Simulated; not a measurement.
Ge on the (100) surface of silicon (2x1 monohydride; a constructed slab, bottom: dihydride, held), one in a cell of 60 Å², energies for each. Energies are against bulk germanium, per atom (not a free atom), without zero-point or thermal terms; each row is named by its start.

Method: PBE (plane waves to 420 eV, PAW).

Set-up: 45 atoms, 11.8 Å thick at the start with caps and adatoms under the adsorbate (thin: gaps and levels are the slab's own); mesh 3x3x1; 0.01 eV smearing; dipole correction on; 24 atoms held, the rest relaxed; each run with such symmetry as its start has; spin-polarised, no spin-orbit, no U, no dispersion correction.

A negative adsorption energy means that the adsorbate is more stable on the surface than in its reference. Starts that drift may end in the same place. Heights count from the host atoms within 0.3 Å of the top one. Moments of ungapped slabs depend on the mesh.

```
starting site                                                                                E_ads (eV)  height (Å)  nearest host atom (Å)  bonded to  change of the vacuum step (eV)  lateral drift (Å)  moment (μB)
-------------------------------------------------------------------------------------------  ----------  ----------  ---------------------  ---------  ------------------------------  -----------------  -----------
top H                                                                                              2.83        1.19                 H 1.77     H + Si                            0.03                0.5          2.0
hollow H-H-H-H over Si at depth 4.1 Å                                                              2.85        0.14                Si 2.77       4 Si                           -0.14                0.0          1.3
hollow H-H-H-H over Si at depth 3.9 Å (the adsorbate ended below the top plane of the host)        2.46       -1.17                Si 2.51       2 Si                           -0.07                0.0          1.3
bridge H-H (span 3.9 Å) (the adsorbate broke or entered a bond of the host)                        2.22       -0.45                Si 2.35       3 Si                            0.20                0.6          0.0
bridge H-H (span 3.5 Å)                                                                            2.86        0.84                 H 2.01       2 Si                           -0.05                0.0          0.0
```
